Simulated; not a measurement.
# Energy of TiSi (space group No. 194) less that of TiSi (space group No. 62), by level of theory

The No. 194 cell is a hypothetical one, with TiSi set in the TiAs structure type. No measured value is used here.

```csv
level (code),value (meV/atom)
PBE,(withheld)
PBEsol,373
PBE-D3(BJ),395
```

**Question.** Fill in the missing entries.

**Answer.** 
- PBE, value (meV/atom): 339

Each level is taken at its own relaxed cell. The program's density-functional and Hartree–Fock values are scalar-relativistic unless marked +SOC, with PAW data made under PBE.
